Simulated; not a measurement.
Element substitutions in GaN

Start from GaN in the wurtzite structure (space group P6_3mc, No. 186; a = 3.219 Å, c = 5.244 Å).

Each row replaces one element on all its sites; cell and atoms are relaxed.

All numbers come from plane-wave PAW DFT at the PBE level (unnamed code 420 eV), without spin-orbit coupling, earlier PAW set.

### Question
Only one of these has no band gap. Which?
A) N → B
B) Ga → Al
C) Ga → B

### Answer
A, N → B. Computed: Ga → B: 5.22 eV; N → B: zero; Ga → Al: 4.04 eV

No phonon test of stability was made. As relaxed here, GaB is a hypothetical phase, not in the database extracts checked. All final runs are without spin polarisation. GaB (to P6_3/mmc) changed shape or symmetry markedly on relaxing and may have left the parent's structure type.
